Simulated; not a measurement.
Input:

```xyz
2
Lattice="0.0000 3.2259 3.2960 3.2259 0.0000 3.2960 3.2259 3.2259 0.0000" Properties=species:S:1:pos:R:3 pbc="T T T"
Tl     0.0000     0.0000     0.0000
Br     3.2259     3.2259     3.2960
```

The numbers are results of PBEsol with spin-orbit coupling, rigid bands (plane waves, PAW), not measurements. Condition of this run: biaxial stress xx = yy = 1 GPa (compression positive) (the target of the relaxation; the stress computed in this cell is 0.73 GPa along x and y and −0.21 GPa along z). Geometry: rocksalt-type TlBr, not the CsCl-type phase that is stable at ambient conditions; cell and atoms relaxed with PBEsol, then loaded as said.

**Question.** Predict the hole conductivity mass (n e² τ/σ) at 300 K, by direction if it differs.

**Answer.** 0.32 (x), 0.32 (y), 0.41 (z) mₑ.

**Question.** What conductivity effective mass do dilute electrons have at 300 K?

**Answer.** 0.29 (x), 0.29 (y), 0.30 (z) mₑ.

**Question.** And the band gap?

**Answer.** 1.48 eV at this level; semilocal functionals usually fall short of the measured gap.

Rigid bands, one relaxation time for all states, no polarons.
